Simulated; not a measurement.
Consider CdSiP₂ in the chalcopyrite structure (space group I-42d, No. 122; a = 5.724 Å, c = 10.582 Å). Axes: x, y, z lie along a, b, c of the conventional cell.

(Cell as relaxed with PBE.)

Levels (PAW): PBE (420 eV, scalar-relativistic without spin-orbit coupling); PBEsol (420 eV, spin-orbit coupling left out).

Each level relaxes its own structure.

| base | PBE | PBEsol |
|---|---|---|
| volume per atom | 21.67 Å³ | 20.91 Å³ |
| lattice parameter a | 5.724 Å | 5.644 Å |
| band gap | 1.42 eV | 1.24 eV |

Now apply this change: the symmetric strain tensor [0.0130 0.0015 -0.0101; 0.0015 -0.0059 -0.0106; -0.0101 -0.0106 -0.0020]; the atoms relax in the strained cell.

```tsv
quantity	PBE	PBEsol
valence-band top at Γ (three highest levels, from the VBM)	0.00, -0.27, -0.39 eV	0.00, -0.28, -0.40 eV
shortest interatomic distance	2.262 Å	2.245 Å
pressure (mean of the normal stresses, compression positive)	-0.38 GPa	-0.42 GPa
gap character	direct at Γ	direct at Γ
```

PBE's shortest interatomic distance lies 0.017 Å above PBEsol's (0.8 %); the two agree on the gap character. Neither level is exact; PBEsol is the comparison here, not a measurement.

No phonon test of stability was made. k-point labels follow each cell's own Brillouin zone.
